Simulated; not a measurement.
Defect calculation: V_Pd in fcc Pd

Calculation: PBE, PAW (plane waves to 420 eV). Cell and caveats: 32-site cell; 6×6×6 shifted k-points; start: the Pd site; finite-size errors of tenths of an eV; the relaxation kept the symmetry of the starting site.

Neighbours after relaxation, in Å: of the emptied site: Pd 2.74, Pd 2.74, Pd 2.74, Pd 2.74, Pd 2.74, Pd 2.74, Pd 2.74, Pd 2.74 (the shell may go on).

Formation energies E_f are those of the neutral cell. Chemical conditions: host crystal and elements as references (Δμ(Pd) = 0.00 eV; only phases computed here count, gases as isolated molecules at 0 K). Reference phases: Pd: fcc Pd.

| charge | moment (μB) | point group | largest move off a lattice site (Å) | E_f, host crystal and elements as references (eV) |
|---|---|---|---|---|
| 0 | not spin-polarised | Oh | 0.05 | 1.23 |

Point groups are those of the whole cell at tolerances of 0.03 and 0.1 Å ("near" where only the looser one holds); none is given for unsettled states.

All states together cost very roughly 8 core-minutes.
